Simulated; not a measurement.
Perfect supercell of alpha Ga2O3. Method: PBE, PAW (plane waves to 420 eV).

Input file:

Input:
```yaml
crystal:
  lattice:
    - [5.0578294, 0.0, 0.0]
    - [-2.5289147, 4.38020875, 0.0]
    - [0.0, 0.0, 13.62337367]
  atoms:
    - { symbol: Ga, position: [0.0, 0.0, 0.1441571] }
    - { symbol: Ga, position: [0.0, 0.0, 0.3558429] }
    - { symbol: Ga, position: [0.0, 0.0, 0.6441571] }
    - { symbol: Ga, position: [0.0, 0.0, 0.8558429] }
    - { symbol: Ga, position: [0.3333333, 0.6666667, 0.0225096] }
    - { symbol: Ga, position: [0.3333333, 0.6666667, 0.3108237] }
    - { symbol: Ga, position: [0.3333333, 0.6666667, 0.5225096] }
    - { symbol: Ga, position: [0.3333333, 0.6666667, 0.8108237] }
    - { symbol: Ga, position: [0.6666667, 0.3333333, 0.1891763] }
    - { symbol: Ga, position: [0.6666667, 0.3333333, 0.4774904] }
    - { symbol: Ga, position: [0.6666667, 0.3333333, 0.6891763] }
    - { symbol: Ga, position: [0.6666667, 0.3333333, 0.9774904] }
    - { symbol: O, position: [0.0, 0.3031272, 0.25] }
    - { symbol: O, position: [0.0, 0.6968728, 0.75] }
    - { symbol: O, position: [0.0302061, 0.3635395, 0.9166667] }
    - { symbol: O, position: [0.0302061, 0.6666667, 0.4166667] }
    - { symbol: O, position: [0.3031272, 0.0, 0.25] }
    - { symbol: O, position: [0.3031272, 0.3031272, 0.75] }
    - { symbol: O, position: [0.3333333, 0.3635395, 0.4166667] }
    - { symbol: O, position: [0.3333333, 0.9697939, 0.9166667] }
    - { symbol: O, position: [0.3635394, 0.0302061, 0.5833333] }
    - { symbol: O, position: [0.3635394, 0.3333333, 0.0833333] }
    - { symbol: O, position: [0.6364606, 0.6666667, 0.9166667] }
    - { symbol: O, position: [0.6364606, 0.9697939, 0.4166667] }
    - { symbol: O, position: [0.6666667, 0.0302061, 0.0833333] }
    - { symbol: O, position: [0.6666667, 0.6364606, 0.5833333] }
    - { symbol: O, position: [0.6968728, 0.0, 0.75] }
    - { symbol: O, position: [0.6968728, 0.6968728, 0.25] }
    - { symbol: O, position: [0.9697939, 0.3333333, 0.5833333] }
    - { symbol: O, position: [0.9697939, 0.6364606, 0.0833333] }
  supercell: [2, 2, 1]
basis:
  ecutwfc: 420
  ecutrho_ratio: 4
  xc_grid: 2
kpoints:
  mp_grid: { grid: [2, 2, 2] }
hamiltonian:
  xc: pbe
  dispersion: none
  pseudopotentials: { kind: paw }
scf:
  n_extra_bands: 42
  occupations: { method: fermi_dirac, width: 0.01 }
checkpoint:
  read: host.run
  write: host.mesh.run
  write_every: 1000
  write_wavefunctions: false
output:
  forces: true
  eigenvalues: true
  eigenstates:
    kpoints:
      - [0.0, 0.0, 0.0]
    e_range: [-3.4, 3.4]
    localisation: true
```

Log, shortened and rounded:

```
WARN the atoms were moved onto the symmetric positions of the space group found under crystal.symmetry.tolerance 1.0e-5 (fractional …
WARN dft: RAYON_NUM_THREADS=8 ignored (pool sized by the plan → 8); use --threads N
Pseudopotentials: kind: paw
Pseudopotential: Ga, paw, valence charge 13
Pseudopotential: O, paw, valence charge 6
Functional definition: PBE
Crystal: 120 atoms, lattice volume = 1207.268 Å³
Basis set: ecut = 420 eV, 23577 PW (Γ), exchange–correlation on 144×144×192 points (8 copies of the dense FFT grid, shifted against one another)
Bands: 570, of which v1, the nominal top of the filled ones, is band 528 counted from 1 (527 counted from 0)
Symmetry: 144 space group operations
Space group: R-3c (ITA 167), of the structure as read, at distance tolerance 1.1e-4 Å
k-points: 4 of 8
Initial density: read from a saved state, or passed on in memory by an earlier SCF of this step, an earlier step, the calling program or the single point that …
Stability of the state it starts from, as read at its close in the unpolarized treatment …
Initial wavefunctions: pseudopotential atomic-orbital guess
Eigensolver: davidson
Functional: x = pbe(κ = 0.804, μ = 0.219515), c = pbe(β = 0.066725)
iter 1 solved again at ethr=6.72e-9 eV; its pass at ethr=3.10e-3 eV (dr2=7.09e-5 eV) is discarded
SCF iter   1: F=—  HF=-222477.763489 eV  |F-HF|=—  |Δ(HF+E_count)|=         —  Δρ=2.55e-6  dr2=8.93e-8  ethr=6.72e-9  ⟨swp⟩=4.0  Hψ=17497  notcnv=0
all-band conjugate gradients solve this SCF's bands
preconditioner: auto → Resta (q_TF=auto, 2.668 Å⁻¹)
SCF iter   2: F=-222477.763476 eV  HF=-222477.763476 eV  |F-HF|=7.67e-8  |Δ(HF+E_count)|=   1.31e-5  Δρ=1.78e-6  dr2=5.00e-8  ethr=8.46e-12  ⟨swp⟩=6.0  Hψ=9070  notcnv=0
SCF 1 converged in 2 iterations: F = -222477.763476 eV  dr2 = 5.00e-8
NSCF: frozen V_eff on 1 k-points
SCF converged after 2 iterations
Stability not checked: this state was not tested for a lower state beside it, because too few of the mixer's solves of this state at the end of the SCF gave a …
Free energy (F): -222477.763476 eV
Harris-Foulkes:  -222477.763476 eV  (|F-HF|=7.67e-8)
Internal energy: -222477.763476 eV  (E = F + TS)
E sigma→0 (E₀):  -222477.763476 eV
Fermi energy:    9.774060 eV
--- Per-component energies (eV) ---
  E_band       = -467.962128
  E_kinetic    = 18204.516604
  E_local      = -103969.716994  (includes V_loc(G=0)·N_el)
  E_nonlocal   = 24272.425248
  E_hartree    = 46829.506659
  E_xc         = -8534.072217
  E_vxc        = -9465.977834  (∫ρ·V_xc dr)
  E_paw        = -107352.348292  (= ΣΔE_a)
  E_vpaw       = -23168.362063  (= ΣTr[D̂ρ^β])
  E_aug_tail   = 0.171087  (compensation charges beyond the density's cutoff)
  E_ewald      = -91928.245573
  E_smearing   = -0.000000  (= −TS)
  E_closure    = 0.000000  (closes the sum)
  Σ components = -222477.763476   (vs F -222477.763476, Δ=0.00e0)
  [band-id]    e_kinetic+e_local+e_nonlocal+2·e_hartree+e_vxc+e_vpaw+e_augmentation_tail = -467.930633   (vs E_band -467.962128, Δ=3.15e-2)
--- Forces (eV/Å), atoms counted from 1 ---
  atom   1  Ga     0.00000000     0.00000000     0.00015952
  atom   2  Ga     0.00000000    -0.00000000    -0.00015952
  atom   3  Ga    -0.00000000     0.00000000     0.00015952
  atom   4  Ga    -0.00000000    -0.00000000    -0.00015952
  atom   5  Ga     0.00000000    -0.00000000    -0.00015952
  atom   6  Ga    -0.00000000    -0.00000000     0.00015952
  atom   7  Ga    -0.00000000    -0.00000000    -0.00015952
  atom   8  Ga     0.00000000     0.00000000     0.00015952
  atom   9  Ga    -0.00000000    -0.00000000    -0.00015952
  atom  10  Ga     0.00000000     0.00000000     0.00015952
  atom  11  Ga     0.00000000    -0.00000000    -0.00015952
  atom  12  Ga    -0.00000000     0.00000000     0.00015952
  atom  13  O     -0.00019752     0.00034212     0.00000000
  atom  14  O      0.00019752    -0.00034212    -0.00000000
  atom  15  O     -0.00019752    -0.00034212     0.00000000
  atom  16  O     -0.00039504    -0.00000000     0.00000000
  atom  17  O      0.00039504     0.00000000    -0.00000000
  atom  18  O      0.00019752     0.00034212    -0.00000000
  atom  19  O      0.00019752    -0.00034212    -0.00000000
  atom  20  O     -0.00019752     0.00034212     0.00000000
  atom  21  O     -0.00019752    -0.00034212    -0.00000000
  atom  22  O     -0.00039504    -0.00000000     0.00000000
  atom  23  O      0.00039504     0.00000000    -0.00000000
  atom  24  O      0.00019752     0.00034212     0.00000000
  atom  25  O      0.00019752    -0.00034212    -0.00000000
  atom  26  O     -0.00019752     0.00034212     0.00000000
  atom  27  O     -0.00039504    -0.00000000     0.00000000
  atom  28  O     -0.00019752    -0.00034212    -0.00000000
  atom  29  O      0.00039504     0.00000000    -0.00000000
  atom  30  O      0.00019752     0.00034212     0.00000000
  atom  31  Ga     0.00000000     0.00000000     0.00015952
  atom  32  Ga     0.00000000    -0.00000000    -0.00015952
  atom  33  Ga    -0.00000000     0.00000000     0.00015952
  atom  34  Ga    -0.00000000    -0.00000000    -0.00015952
  atom  35  Ga     0.00000000    -0.00000000    -0.00015952
  atom  36  Ga    -0.00000000     0.00000000     0.00015952
  atom  37  Ga    -0.00000000    -0.00000000    -0.00015952
  atom  38  Ga     0.00000000     0.00000000     0.00015952
  atom  39  Ga    -0.00000000    -0.00000000    -0.00015952
  atom  40  Ga     0.00000000     0.00000000     0.00015952
  atom  41  Ga     0.00000000    -0.00000000    -0.00015952
  atom  42  Ga    -0.00000000     0.00000000     0.00015952
  atom  43  O     -0.00019752     0.00034212     0.00000000
  atom  44  O      0.00019752    -0.00034212    -0.00000000
  atom  45  O     -0.00019752    -0.00034212     0.00000000
  atom  46  O     -0.00039504    -0.00000000     0.00000000
  atom  47  O      0.00039504     0.00000000    -0.00000000
  atom  48  O      0.00019752     0.00034212    -0.00000000
  atom  49  O      0.00019752    -0.00034212    -0.00000000
  atom  50  O     -0.00019752     0.00034212     0.00000000
  atom  51  O     -0.00019752    -0.00034212    -0.00000000
  atom  52  O     -0.00039504    -0.00000000     0.00000000
  atom  53  O      0.00039504     0.00000000    -0.00000000
  atom  54  O      0.00019752     0.00034212    -0.00000000
  atom  55  O      0.00019752    -0.00034212    -0.00000000
  atom  56  O     -0.00019752     0.00034212     0.00000000
  atom  57  O     -0.00039504    -0.00000000     0.00000000
  atom  58  O     -0.00019752    -0.00034212    -0.00000000
  atom  59  O      0.00039504     0.00000000    -0.00000000
  atom  60  O      0.00019752     0.00034212     0.00000000
  atom  61  Ga     0.00000000     0.00000000     0.00015952
  atom  62  Ga     0.00000000    -0.00000000    -0.00015952
  atom  63  Ga    -0.00000000     0.00000000     0.00015952
  atom  64  Ga    -0.00000000    -0.00000000    -0.00015952
  atom  65  Ga     0.00000000    -0.00000000    -0.00015952
  atom  66  Ga    -0.00000000     0.00000000     0.00015952
  atom  67  Ga    -0.00000000    -0.00000000    -0.00015952
  atom  68  Ga     0.00000000     0.00000000     0.00015952
  atom  69  Ga    -0.00000000    -0.00000000    -0.00015952
  atom  70  Ga     0.00000000     0.00000000     0.00015952
  atom  71  Ga     0.00000000    -0.00000000    -0.00015952
  atom  72  Ga    -0.00000000     0.00000000     0.00015952
  atom  73  O     -0.00019752     0.00034212     0.00000000
  atom  74  O      0.00019752    -0.00034212    -0.00000000
  atom  75  O     -0.00019752    -0.00034212     0.00000000
  atom  76  O     -0.00039504    -0.00000000     0.00000000
  atom  77  O      0.00039504     0.00000000    -0.00000000
  atom  78  O      0.00019752     0.00034212    -0.00000000
  atom  79  O      0.00019752    -0.00034212    -0.00000000
  atom  80  O     -0.00019752     0.00034212     0.00000000
  atom  81  O     -0.00019752    -0.00034212     0.00000000
  atom  82  O     -0.00039504    -0.00000000     0.00000000
  atom  83  O      0.00039504     0.00000000    -0.00000000
  atom  84  O      0.00019752     0.00034212    -0.00000000
  atom  85  O      0.00019752    -0.00034212    -0.00000000
  atom  86  O     -0.00019752     0.00034212     0.00000000
  atom  87  O     -0.00039504    -0.00000000     0.00000000
  atom  88  O     -0.00019752    -0.00034212     0.00000000
  atom  89  O      0.00039504     0.00000000    -0.00000000
  atom  90  O      0.00019752     0.00034212    -0.00000000
  atom  91  Ga     0.00000000     0.00000000     0.00015952
  atom  92  Ga     0.00000000    -0.00000000    -0.00015952
  atom  93  Ga    -0.00000000     0.00000000     0.00015952
  atom  94  Ga    -0.00000000    -0.00000000    -0.00015952
  atom  95  Ga     0.00000000    -0.00000000    -0.00015952
  atom  96  Ga    -0.00000000     0.00000000     0.00015952
  atom  97  Ga    -0.00000000    -0.00000000    -0.00015952
  atom  98  Ga     0.00000000     0.00000000     0.00015952
  atom  99  Ga    -0.00000000    -0.00000000    -0.00015952
  atom 100  Ga     0.00000000     0.00000000     0.00015952
  atom 101  Ga     0.00000000    -0.00000000    -0.00015952
  atom 102  Ga    -0.00000000     0.00000000     0.00015952
  atom 103  O     -0.00019752     0.00034212     0.00000000
  atom 104  O      0.00019752    -0.00034212    -0.00000000
  atom 105  O     -0.00019752    -0.00034212     0.00000000
  atom 106  O     -0.00039504    -0.00000000     0.00000000
  atom 107  O      0.00039504     0.00000000    -0.00000000
  atom 108  O      0.00019752     0.00034212     0.00000000
  atom 109  O      0.00019752    -0.00034212    -0.00000000
  atom 110  O     -0.00019752     0.00034212     0.00000000
  atom 111  O     -0.00019752    -0.00034212     0.00000000
  atom 112  O     -0.00039504    -0.00000000     0.00000000
  atom 113  O      0.00039504     0.00000000    -0.00000000
  atom 114  O      0.00019752     0.00034212    -0.00000000
  atom 115  O      0.00019752    -0.00034212    -0.00000000
  atom 116  O     -0.00019752     0.00034212     0.00000000
  atom 117  O     -0.00039504    -0.00000000     0.00000000
  atom 118  O     -0.00019752    -0.00034212     0.00000000
  atom 119  O      0.00039504     0.00000000    -0.00000000
  atom 120  O      0.00019752     0.00034212    -0.00000000
  max |Σ_I F_I| component: 1.49e-17 eV/Å
--- Band table (eV) ---
  k-point 0: bands = [bands 517 to 538 of 570] ["8.3530", "8.3629", "8.3629", "8.3675", "8.3675", "8.3675", "8.3675", "8.3675", "8.3675", "8.4478", "8.4478", "8.4478", "10.9949", "12.9862", "12.9862", "14.4183", "14.4183", "14.4183", "14.4183", "14.4183", "14.4183", "14.7227"]
  k-point 1: bands = [bands 517 to 538 of 570] ["8.3035", "8.3035", "8.4092", "8.4092", "8.4092", "8.4092", "8.4478", "8.4478", "8.4478", "8.4478", "8.4478", "8.4478", "11.7364", "11.7364", "14.0771", "14.0771", "14.6098", "14.6098", "14.6098", "14.6098", "14.6098", "14.6098"]
  k-point 2: bands = [bands 517 to 538 of 570] ["8.3055", "8.3055", "8.3086", "8.3086", "8.3546", "8.3546", "8.4610", "8.4610", "8.5054", "8.5054", "8.5260", "8.5260", "12.4933", "12.4933", "13.7699", "13.7699", "13.7770", "13.7770", "13.9740", "13.9740", "14.5406", "14.5406"]
  k-point 3: bands = [bands 517 to 538 of 570] ["8.3291", "8.3291", "8.3355", "8.3355", "8.3610", "8.3610", "8.4223", "8.4223", "8.4223", "8.4223", "8.5294", "8.5294", "12.8873", "12.8873", "12.9032", "12.9032", "14.1298", "14.1298", "14.1298", "14.1298", "14.6184", "14.6184"]
```
